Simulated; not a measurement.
Consider the formation energy of InSb (zinc blende, F-43m) from the elements. Reaction: Sb (R-3m) + In (I4/mmm) → InSb (zinc blende). Negative: the products are lower in energy. The value is per atom of the solid.

InSb (zinc blende, F-43m), 2 atoms in the cell, k-point mesh 10×10×10 on the run's own vectors.
InSb has the cubic space group F-43m (No. 216), the zinc blende structure, Pearson symbol cF8. Lattice parameters: a = b = c = 6.545 Å, α = β = γ = 90.00°. In on 4a has 4 Sb at 2.834 Å (tetrahedral). Sb on 4d is surrounded by 4 In at 2.834 Å (tetrahedral). (Neighbours: up to the widest gap in distance over summed covalent radii, below 1.35, at either atom; cation-cation and far metal-metal contacts left out.)
(The calculation used a cell of 2 atoms; values per cell refer to that cell.)

Sb (R-3m), 2 atoms in the cell, k-point mesh 10×10×10 on the run's own vectors. Conventional cell: a = b = 4.324 Å, c = 11.050 Å, α = β = 90.00°, γ = 120.00°.

In (I4/mmm), 1 atom in the cell, k-point mesh 24×24×24 on the run's own vectors. Conventional cell: a = b = 3.374 Å, c = 4.582 Å, α = β = γ = 90.00°. This relaxed cell is compressed along c relative to fcc, whereas real indium is elongated along c.

Plane-wave PAW calculations with the program, its PAW set soft_1, cutoff 420 eV, 500 eV for r2SCAN. The structures are at rest with PBE+D3(BJ); other levels are single points on them, but for the rows marked own geometry. HSE06 runs on coarser k-point meshes, mended by the PBE difference between the two meshes. Some cells are metallic or hold partly filled levels, where a hybrid on a coarse mesh is less sure. Neutral cells; Fermi-Dirac smearing of at most 0.10 eV in the solids, energies taken to zero width. The lattices are those relaxed with PBE+D3(BJ), so at other levels the solids can be strained, which adds to the spread. A dispersion term (D3(BJ), or D4 for r2SCAN) was computed beside these levels and is taken off wherever the name lacks it. Nuclei at rest; no vibrational terms. Spin-orbit coupling is left out.

Estimate the value that r2SCAN+D4 returns for this input.

-0.23 eV/atom, for Sb (R-3m) + In (I4/mmm) → InSb (zinc blende).

List the value at the remaining levels and say how far they part.


```tsv
Method	value (eV/atom)	less r2SCAN+D4
PBE+D3(BJ)	-0.04	0.19
r2SCAN	-0.25	-0.02
HSE06+D3(BJ)	-0.12	0.11
r2SCAN+D4 (own geometry)	-0.22	0.01
```

The levels span 0.21 eV/atom, from r2SCAN (-0.25) to PBE+D3(BJ) (-0.04).
